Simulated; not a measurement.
# SiO2 (Fd-3m): band-edge transport data

Input:

```xyz
6
Lattice="0.0000 3.7006 3.7006 3.7006 0.0000 3.7006 3.7006 3.7006 0.0000" Properties=species:S:1:pos:R:3 pbc="T T T"
Si     1.8503     1.8503     1.8503
Si     0.0000     0.0000     0.0000
O      2.7755     2.7755     0.9252
O      2.7755     0.9252     2.7755
O      0.9252     0.9252     0.9252
O      0.9252     2.7755     2.7755
```

These are r2SCAN with spin-orbit coupling, rigid bands (plane waves, PAW) values and carry that method's errors. Cell: cell and atoms relaxed with r2SCAN.

band gap: 6.05 eV
electron conductivity mass (300 K, dilute): 0.61 mₑ
hole conductivity mass (300 K, dilute): 1.81 mₑ
effective density of states N_c (300 K): 1.2e19 cm⁻³
effective density of states N_v (300 K): 9.4e20 cm⁻³
density-of-states mass, electrons: 0.62 mₑ
density-of-states mass, holes: 11.2 mₑ
Seebeck coefficient, n-type 1e19 cm⁻³, 300 K: -236 μV/K
best n-type power factor at 300 K for τ = 10 fs (best axis; densities from 1e16 to 1e21 cm⁻³ tried, whether or not they can be reached): 3.2 μW/(cm·K²) at 3e19 cm⁻³
Seebeck coefficient, p-type 1e19 cm⁻³, 300 K: 563 μV/K

Rigid bands; masses and Seebeck coefficients take one relaxation time τ for all states and one kind of carrier; polarons and phonon drag are left out.

SiO2 (Fd-3m) is not the form stable at room temperature and pressure; it is idealised β-cristobalite, with the Si–O–Si links held straight by symmetry. In real cristobalite they are bent locally, which changes the band edges.
